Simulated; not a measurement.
GaP in the zinc blende type, held in plane at the (001) lattices named and relaxed along the normal at PBE; tensile side. Left out are strains over 5 %, unequal in-plane strains and gaps under 0.1 eV.

Computed with PBE (plane waves to 420 eV, PAW). Scalar-relativistic, without spin–orbit coupling; PBE gaps are too small against experiment.

```
in-plane lattice of  in-plane strain (%)  PBE gap (eV)
-------------------  -------------------  ------------
AlP                              0.04000          1.57
GaP +1 %                           1.010          1.42
AlP +1 %                           1.040          1.41
GaAs -3 %                          1.250          1.38
Si +2 %                            1.360      withheld
GaP +2 %                           2.010          1.26
GaAs -2 %                          2.300          1.22
Si +3 %                            2.350          1.21
GaAs -1 %                          3.340          1.06
AlAs                               4.050          0.95
GaAs                               4.380          0.90
```

Problem. Fit y = a + b x to the rows shown by least squares, with x the second column and y the third, and predict the withheld row.

Solution. The fit gives a = 1.573 and b = -0.154, with a root-mean-square miss of 0.002 on the rows shown. At x = 1.360 it predicts 1.36; the run gives 1.36, a miss of 0.00.
